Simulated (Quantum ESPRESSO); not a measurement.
## A self-consistent single point of Sr3Cr (Pm-3m, 4 atoms in the cell) with Quantum ESPRESSO

Level of theory: PBEsol, PseudoDojo standard norm-conserving (PBESOL) pseudopotentials (plane waves; Quantum ESPRESSO).

Input as run:

```fortran
&CONTROL
 calculation = 'scf',
 prefix = 'pwscf',
 outdir = './tmp',
 pseudo_dir = './',
 verbosity = 'high',
 tprnfor = .true.,
 tstress = .true.,
/
&SYSTEM
 ibrav = 0,
 nat = 4,
 ntyp = 2,
 ecutwfc = 95,
 occupations = 'smearing',
 smearing = 'gaussian',
 degauss = 0.019992,
 nspin = 2,
 starting_magnetization(2) = 0.214,
/
&ELECTRONS
 conv_thr = 1e-10,
 mixing_beta = 0.4,
/
ATOMIC_SPECIES
Sr    87.6200  Sr.upf
Cr    51.9961  Cr.upf
CELL_PARAMETERS {angstrom}
   5.54514100     0.00000000     0.00000000
   0.00000000     5.54514100     0.00000000
   0.00000000     0.00000000     5.54514100
ATOMIC_POSITIONS {alat}
Sr    0.00000000    0.50000000    0.50000000
Sr    0.50000000    0.00000000    0.50000000
Sr    0.50000000    0.50000000    0.00000000
Cr    0.00000000    0.00000000    0.00000000
K_POINTS {automatic}
5 5 5  0 0 0
```

The program printed (abridged):

```
     Message from routine setup:
     using ibrav=0 with symmetry is DISCOURAGED, use correct ibrav instead
     G-vector sticks info
     --------------------
     sticks:   dense  smooth     PW     G-vecs:    dense   smooth      PW
     Sum        3313    3313    885               143761   143761   20341

     bravais-lattice index     =            0
     lattice parameter (alat)  =      10.4788  a.u.
     unit-cell volume          =    1150.6265 (a.u.)^3
     number of atoms/cell      =            4
     number of atomic types    =            2
     number of electrons       =        44.00
     number of Kohn-Sham states=           26
     kinetic-energy cutoff     =      95.0000  Ry
     charge density cutoff     =     380.0000  Ry
     scf convergence threshold =      1.0E-10
     mixing beta               =       0.4000
     number of iterations used =            8  plain     mixing
     Exchange-correlation= PBESOL
                           (   1   4  10   8   0   0   0)

     crystal axes: (cart. coord. in units of alat)
               a(1) = (   1.000000   0.000000   0.000000 )
               a(2) = (   0.000000   1.000000   0.000000 )
               a(3) = (   0.000000   0.000000   1.000000 )

     reciprocal axes: (cart. coord. in units 2 pi/alat)
               b(1) = (  1.000000  0.000000  0.000000 )
               b(2) = (  0.000000  1.000000  0.000000 )
               b(3) = (  0.000000  0.000000  1.000000 )

     ./Sr.upf
     Pseudo is Norm-conserving + core correction, Zval = 10.0
     Using radial grid of 1834 points,  6 beta functions with:

     ./Cr.upf
     Pseudo is Norm-conserving + core correction, Zval = 14.0
     Using radial grid of 1638 points,  6 beta functions with:

     atomic species   valence    mass     pseudopotential
     Sr               10.00    87.62000     Sr( 1.00)
     Cr               14.00    51.99610     Cr( 1.00)

     Starting magnetic structure
   [... lines left out ...]
         1        Sr     tau(   1) = (   0.0000000   0.5000000   0.5000000  )
         2        Sr     tau(   2) = (   0.5000000   0.0000000   0.5000000  )
         3        Sr     tau(   3) = (   0.5000000   0.5000000   0.0000000  )
         4        Cr     tau(   4) = (   0.0000000   0.0000000   0.0000000  )

   Crystallographic axes

     site n.     atom                  positions (cryst. coord.)
         1        Sr     tau(   1) = (  0.0000000  0.5000000  0.5000000  )
         2        Sr     tau(   2) = (  0.5000000  0.0000000  0.5000000  )
         3        Sr     tau(   3) = (  0.5000000  0.5000000  0.0000000  )
         4        Cr     tau(   4) = (  0.0000000  0.0000000  0.0000000  )

     number of k points=    10  Gaussian smearing, width (Ry)=  0.0200
                       cart. coord. in units 2pi/alat
        k(    1) = (   0.0000000   0.0000000   0.0000000), wk =   0.0080000
        k(    2) = (   0.0000000   0.0000000   0.2000000), wk =   0.0480000
        k(    3) = (   0.0000000   0.0000000   0.4000000), wk =   0.0480000
   [... 7 lines left out ...]

     Dense  grid:   143761 G-vectors     FFT dimensions: (  72,  72,  72)

     Initial potential from superposition of free atoms

     starting charge      43.9754, renormalised to      44.0000
     Self-consistent Calculation

     iteration #  1     ecut=    95.00 Ry     beta= 0.40
     Davidson diagonalization with overlap

---- Real-time Memory Report at c_bands before calling an iterative solver
           281 MiB given to the printing process from OS
           267 MiB allocation reported by mallinfo(arena+hblkhd)
------------------
     ethr =  1.00E-02,  avg # of iterations =  5.1

     total energy              =    -382.12625677 Ry
     estimated scf accuracy    <       1.24281417 Ry

     total magnetization       =     2.93 Bohr mag/cell
     absolute magnetization    =     3.24 Bohr mag/cell

     iteration #  2     ecut=    95.00 Ry     beta= 0.40
     Davidson diagonalization with overlap

---- Real-time Memory Report at c_bands before calling an iterative solver
           375 MiB given to the printing process from OS
           361 MiB allocation reported by mallinfo(arena+hblkhd)
------------------
     ethr =  2.82E-03,  avg # of iterations =  5.2

     total energy              =    -381.68555579 Ry
   [... lines left out ...]
           444 MiB given to the printing process from OS
           431 MiB allocation reported by mallinfo(arena+hblkhd)
------------------
     ethr =  2.54E-10,  avg # of iterations =  5.7

     total energy              =    -382.85071526 Ry
     estimated scf accuracy    <          3.1E-10 Ry

     total magnetization       =     5.03 Bohr mag/cell
     absolute magnetization    =     5.10 Bohr mag/cell

     iteration # 19     ecut=    95.00 Ry     beta= 0.40
     Davidson diagonalization with overlap

---- Real-time Memory Report at c_bands before calling an iterative solver
           444 MiB given to the printing process from OS
           431 MiB allocation reported by mallinfo(arena+hblkhd)
------------------
     ethr =  6.97E-13,  avg # of iterations =  8.9

     Magnetic moment per site  (integrated on atomic sphere of radius R)
     atom   1 (R=0.292)  charge=  8.7927  magn=  0.0182
     atom   2 (R=0.292)  charge=  8.7927  magn=  0.0182
     atom   3 (R=0.292)  charge=  8.7927  magn=  0.0182
     atom   4 (R=0.292)  charge= 13.6915  magn=  4.6177
     End of self-consistent calculation

 ------ SPIN UP ------------

          k = 0.0000 0.0000 0.0000 ( 17941 PWs)   bands (ev):

   -66.1479 -37.7036 -37.7036 -37.7036 -30.1095 -30.0655 -30.0655 -12.2691
   -12.2691 -12.2691 -12.0626 -12.0626 -12.0626 -11.9662 -11.9662 -11.9662
     1.8447   4.4993   4.4993   4.7545   4.7545   4.7545   4.7717   6.9310
     6.9310   7.1603

     occupation numbers
     1.0000   1.0000   1.0000   1.0000   1.0000   1.0000   1.0000   1.0000
     1.0000   1.0000   1.0000   1.0000   1.0000   1.0000   1.0000   1.0000
     1.0000   1.0000   1.0000   1.0000   1.0000   1.0000   1.0000   0.0000
     0.0000   0.0000

          k = 0.0000 0.0000 0.2000 ( 17941 PWs)   bands (ev):

   -66.1479 -37.7036 -37.7036 -37.7036 -30.1058 -30.0692 -30.0655 -12.2532
   -12.2532 -12.2435 -12.0685 -12.0685 -12.0647 -11.9987 -11.9772 -11.9772
     2.0898   4.4625   4.5715   4.7768   4.7846   4.7846   4.8545   6.0686
     6.8081   6.8081

     occupation numbers
     1.0000   1.0000   1.0000   1.0000   1.0000   1.0000   1.0000   1.0000
     1.0000   1.0000   1.0000   1.0000   1.0000   1.0000   1.0000   1.0000
     1.0000   1.0000   1.0000   1.0000   1.0000   1.0000   1.0000   0.5178
     0.0001   0.0001

   [... 8 blocks of this kind left out ...]

 ------ SPIN DOWN ----------

          k = 0.0000 0.0000 0.0000 ( 17941 PWs)   bands (ev):

   -62.0135 -33.5059 -33.5059 -33.5059 -30.1032 -30.0591 -30.0591 -12.2658
   -12.2658 -12.2658 -12.0561 -12.0561 -12.0561 -11.9614 -11.9614 -11.9614
     2.2906   5.0562   5.8743   5.8743   6.6532   6.6532   6.6532   7.7678
     7.7678   7.7678

     occupation numbers
     1.0000   1.0000   1.0000   1.0000   1.0000   1.0000   1.0000   1.0000
     1.0000   1.0000   1.0000   1.0000   1.0000   1.0000   1.0000   1.0000
     1.0000   1.0000   0.8542   0.8542   0.0014   0.0014   0.0014   0.0000
     0.0000   0.0000

          k = 0.0000 0.0000 0.2000 ( 17941 PWs)   bands (ev):

   -62.0135 -33.5059 -33.5059 -33.5059 -30.0995 -30.0628 -30.0591 -12.2499
   -12.2499 -12.2400 -12.0620 -12.0620 -12.0582 -11.9939 -11.9724 -11.9724
   [... lines left out ...]
     1.0000   1.0000   0.9795   0.4308   0.0005   0.0005   0.0001   0.0000
     0.0000   0.0000

   [... 8 blocks of this kind left out ...]

     the Fermi energy is     6.0771 ev

!    total energy              =    -382.85071526 Ry
     estimated scf accuracy    <          9.0E-11 Ry
     smearing contrib. (-TS)   =      -0.01200034 Ry
     internal energy E=F+TS    =    -382.83871492 Ry

     The total energy is F=E-TS. E is the sum of the following terms:
     one-electron contribution =    -198.59191213 Ry
     hartree contribution      =     105.92434956 Ry
     xc contribution           =     -75.82112905 Ry
     ewald contribution        =    -214.35002330 Ry

     total magnetization       =     5.03 Bohr mag/cell
     absolute magnetization    =     5.10 Bohr mag/cell

     convergence has been achieved in  19 iterations

     Forces acting on atoms (cartesian axes, Ry/au):

     atom    1 type  1   force =     0.00000000    0.00000000    0.00000000
   [... zero for the other atoms too ...]

     Total force =     0.000000     Total SCF correction =     0.000000

          total   stress  (Ry/bohr**3)                   (kbar)     P=       -9.42
  -0.00006401   0.00000000   0.00000000           -9.42        0.00        0.00
   0.00000000  -0.00006401   0.00000000            0.00       -9.42        0.00
   0.00000000   0.00000000  -0.00006401            0.00        0.00       -9.42

   JOB DONE.
```

The run converged in 19 iterations.

The starting cell comes from a database of computed structures (which also holds hypothetical and non-ambient phases and stackings), without a prior relaxation at this level. Its lattice was rescaled by a random factor within 2.5 % of one. With one magnetic atom in the cell only a parallel order is possible.

Cost on one core of a shared machine: roughly 8 min.
